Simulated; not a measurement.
Start of a relaxation of rock salt AgBr, (001) cell, strained to AgCl (held in plane at the lattice of AgCl):

```yaml
crystal:
  lattice:
    - [3.96817, 0.00000, 0.00000]
    - [0.00000, 3.96817, 0.00000]
    - [0.00000, 0.00000, 6.00294]
  atoms:
    - { symbol: Ag, position: [0.00000, 0.00000, 0.00000] }
    - { symbol: Br, position: [0.50000, 0.50000, 0.00000] }
    - { symbol: Ag, position: [0.50000, 0.50000, 0.50000] }
    - { symbol: Br, position: [0.00000, 0.00000, 0.50000] }
```

Method: PBE (plane waves to 420 eV, PAW). Scalar-relativistic, without spin–orbit coupling. Its k-point mesh 8×8×5, Fermi–Dirac width 0.01 eV.

Held fixed: cell quantities a, b, angles; free forces relaxed under 0.01 eV/Å.

### Question
What does it relax into, and how much energy is released?

### Answer
The energy falls by 0.009 eV, and the end has space group I4/mmm, which the start had and the run cannot lower.

```yaml
crystal:
  lattice:
    - [3.96817, 0.00000, 0.00000]
    - [0.00000, 3.96817, 0.00000]
    - [0.00000, 0.00000, 6.17276]
  atoms:
    - { symbol: Ag, position: [0.00000, 0.00000, 0.00000] }
    - { symbol: Br, position: [0.50000, 0.50000, 0.00000] }
    - { symbol: Ag, position: [0.50000, 0.50000, 0.50000] }
    - { symbol: Br, position: [0.00000, 0.00000, 0.50000] }
```
